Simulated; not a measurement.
Start from SiC in the wurtzite structure (space group P6_3mc, No. 186; a = 3.076 Å, c = 5.048 Å).

Now apply this change: full substitution Si → Mn; the structure is relaxed again.

Levels (PAW): PBEsol (420 eV, no spin-orbit coupling); r2SCAN (500 eV, spin-orbit coupling left out).

The geometry is relaxed with PBEsol.

```
Quantity                           Result
--------------------------  -------------
PBEsol pressure                   0.0 GPa
PBEsol largest site moment        1.04 μB
PBEsol magnetic state       ferromagnetic
```

With r2SCAN at the same geometry, the pressure goes from zero to 11.9 GPa; the largest site moment grows by 0.545 μB to 1.58 μB; the magnetic state remains ferromagnetic.

Other magnetic orders, which the real material may have, were not ruled out. Single points use the geometry relaxed with PBEsol. Their cutoffs differ, which shifts pressures a little. Whether these cells are dynamically stable was not tested. As relaxed here, MnC is a hypothetical phase, not in the database extracts checked. MnC (to P6_3/mmc) changed shape or symmetry markedly on relaxing and may have left the parent's structure type.
